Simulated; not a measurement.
Take GaCuSe2 in the chalcopyrite structure (space group I-42d, No. 122) as the base.

```xyz
8
Lattice="-2.8039 2.8039 5.5482 2.8039 -2.8039 5.5482 2.8039 2.8039 -5.5482" Properties=species:S:1:pos:R:3 pbc="T T T"
Cu     0.0000     2.8039     2.7741
Cu     0.0000     0.0000     0.0000
Ga     2.8039     0.0000     2.7741
Ga     0.0000     0.0000     5.5482
Se     1.4020     1.3815    -1.3871
Se     1.4020     1.4224     4.1612
Se     1.4224    -1.4020     6.9353
Se     1.3815     4.2059     1.3871
```

Cartesian axes are those of the cell as printed.

Level of theory: DFT with r2SCAN, PAW potentials and a 500 eV plane-wave cutoff, no SOC, earlier PAW set.

Modification: the cell is compressed by 5.24 % along x with no lateral relaxation, atoms relaxed at fixed cell.

Problem. Predict the stress tensor and what it implies for the stiffness.

Solution. Stress of the strained cell less that of the base (GPa, compression positive):
```
   5.50    0.00    0.00
   0.00    3.55    0.00
   0.00    0.00    3.58
```

Then −Δσ_ii/ε with ε = -0.0524 gives secant stiffness values (nonlinear terms included at this strain): C11 ≈ 105 GPa, C12 ≈ 68 GPa and C13 ≈ 68 GPa.

As a check, the harmonic strain energy −½ V₀ Δσ:ε is 20 meV/atom; the computed energy rise is 19 meV/atom.

Stability against distortions was not tested. The final runs are not spin-polarised.
